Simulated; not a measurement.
Consider MgO in the wurtzite structure (space group P6_3mc, No. 186; a = 3.303 Å, c = 5.021 Å; a cell from a computed database, its experimental status unchecked).

One thing is altered: every Mg is replaced by Ba, then cell and atoms are relaxed.

Levels (PAW): PBEsol (420 eV, scalar-relativistic without spin-orbit coupling); HSE06 (420 eV, no spin-orbit coupling).

The geometry is relaxed with PBEsol.

| Property | Value |
|---|---|
| PBEsol lowest conduction level above the VBM at special points | Γ 2.16 eV; K 2.29 eV; H 3.26 eV |

### Question
Predict the lowest conduction level above the VBM at special points from HSE06.

### Answer
The lowest conduction level above the VBM at special points changes from Γ 2.16 eV; K 2.29 eV; H 3.26 eV to Γ 3.50 eV; K 3.64 eV; H 4.61 eV.

Single points use the geometry relaxed with PBEsol. HSE06 was sampled on its mesh, a few special points and the semilocal edge points, so its gap is an upper bound. The levels and masses belong to the bands next to the band gap. Whether these cells are dynamically stable was not tested. For BaO in this form, whether it has been made was not checked. BaO (to P6_3/mmc) changed shape or symmetry markedly on relaxing and may have left the parent's structure type. This is not the structure that BaO has at room temperature and ambient pressure. This is not the structure that MgO has at room temperature and ambient pressure. Labels are those of the standard path for the cell's own space group.
